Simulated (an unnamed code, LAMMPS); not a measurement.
Crystalline C, 1000 atoms, one frame of classical dynamics at 300 K, cell scaled from the potential's lattice parameter to the PBE one and held. Cell 17.86 × 17.86 × 17.86 Å, C1000, 1000 atoms. Prepared with Erhart-Albe potential (SiC_Erhart-Albe.tersoff) (LAMMPS): 30 ps at 300 K at fixed volume, last frame. 

Basis: localised support functions (accuracy medium) on a full density matrix. k-points: zone centre alone; occupations: Fermi-Dirac, 0.026 eV; spin polarisation not allowed. Spin-orbit coupling is left out.

Question: Give the bonding at the level PBE, support functions at accuracy medium on the grid of 420 eV in the unnamed code.

Answer: 
- coordination (neighbours within 1.823 Å) = 100.0 % 4-fold
- C-C bonds, mean ± spread = 1.547 ± 0.027 Å
- bond angles, mean ± spread = 109.5° ± 1.7°
- pressure (static part) = 0.95 GPa
